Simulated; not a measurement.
**Worked sum: energy of the reaction between neutral defects in AlN (wurtzite, P6₃mc)**

Subject: the energy of the reaction between neutral defects in AlN (wurtzite, P6₃mc). Reaction: cell B + Al (fcc) → cell A. Negative: the products are lower in energy.

A: a supercell of 72 sites of AlN (wurtzite, P6₃mc) with Ta off the lattice sites (6 N at 2.20–2.37 Å and 6 Al at 2.31–2.48 Å); an odd number of electrons; spin state with PBE: net moment 1.0 μB a cell.

B: a supercell of 72 sites of AlN (wurtzite, P6₃mc) with Ta on an Al site (5 N at 2.04–2.70 Å); spin state with PBE: net moment 2.0 μB a cell.

Setting: static, neutral cells (PAW) whose structures rest at the PBE level. The program runs with its default PAW set. Other levels take these structures. The lattices are those relaxed with PBE, so at other levels the solids can be strained, which adds to the spread. Larger cells are relaxed from a start prepared with the learned potential CHGNet, on a coarser mesh till forces fall under 0.03 eV/Å, which some starts already meet. A dispersion term (D3(BJ), or D4 for r2SCAN) was computed beside these levels and is taken off wherever the name lacks it. Spin-orbit coupling is left out. Spin states are those reached from the starting moments, not proven ground states. Cell A has symmetry P3m1 within 0.02 Å and got no random move, so less symmetric positions, which may lie lower, weren't tried.

Total energies of the cells in eV, at zero smearing width. They compare only within one column; the weights balance every element.

| cell | atoms | weight | PBE | PBEsol |
|---|---|---|---|---|
| A: AlN:Ta_i | 73 | +1 | -43193.34771 | -42409.59320 |
| B: AlN:Ta_Al | 72 | −1 | -42663.33505 | -41891.89839 |
| Al (fcc) | 1 | −1 | -537.50370 | -524.54786 |

PBE: (-43193.34771) − (-42663.33505) − (-537.50370) = 7.491 eV.

PBEsol: (-42409.59320) − (-41891.89839) − (-524.54786) = 6.853 eV.

What follows from the PBE value: Per mole of the reaction as written, 7.491 eV × 96.485 = 722.8 kJ.
